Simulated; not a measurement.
The program is run on a (100) slab of ZrO2 (cut from a parent of space group no. 225; 12 atoms in the cell), and the run fails. The aim is a self-consistent single point with DFT, PBEsol, plane waves, PAW files made with PBE.

Cell that was meant: a = 3.5115 Å, b = 4.9660 Å, c = 18.9077 Å, α = 90.00°, β = 90.00°, γ = 135.00°.

Part of the input:

Input:
```yaml
  mp_grid:
    grid: [9, 9, 1]
hamiltonian:
  xc: gga
  pseudopotentials:
    paw: { folder: ./paw }
    kind: paw
```

Output, abridged:

```
Error: YAML parse error: error: line 23 column 7: hamiltonian.xc: unknown variant `gga`, expected one of `lda`, `lda-pw`, `pw92`, `pbe`, `pbesol`, `rpbe`, `revpbe`, `blyp`, `pbe0`, `revpbe0`, `b3lyp`, `b3lyp5`, `hse06`, `wpbeh`, `hiss`, `lc_wpbe`, `cam_b3lyp`, `hf`, `r2scan`, `r2scanh`, `r2scan0`, `r2scan50`
  --> <input>:23:7
   |
21 |     grid: [9, 9, 1]
22 | hamiltonian:
23 |   xc: gga
   |       ^ hamiltonian.xc: unknown variant `gga`, expected one of `lda`, `lda-pw`, `pw92`, `pbe`, `pbesol`, `rpbe`, `revpbe`, `blyp`, `pbe0`, `revpbe0`, [...]
24 |   pseudopotentials:
25 |     paw: { folder: ./paw }
   |
```

Q: Read the log: what does the program object to, and what is the fix?

A: The fault is a value that the program does not know. The key takes a closed list of words, and names differ between codes. To fix it, use one of the words that the key accepts. The program stopped before any SCF iteration.

The sound input it was made from differs as follows (other fixes are possible):
```diff
-  xc: gga
+  xc: pbesol
```

With that input, the run converged in 18 iterations: free energy E − TS (on the zero of these files) -21012.5871 eV; Fermi level (on the code's own zero) 4.55 eV; pressure averaged over the cell with its vacuum 0.74 GPa; largest force (vector length) 2.497 eV/Å (DFT, PBEsol, plane waves, PAW files made with PBE).

On the sound input: the starting cell comes from a database of computed structures (which also holds hypothetical and non-ambient phases and stackings), without a prior relaxation at this level. The slab is cut from that crystal, and its faces are unrelaxed. Its lattice was rescaled in the plane by a random factor within 2.5 % of one. Spin polarisation is off, though cut faces can carry moments; the slab shows no gap. The two faces of this cut differ, and no dipole correction was used. Forces in this geometry exceed 1 eV/Å.
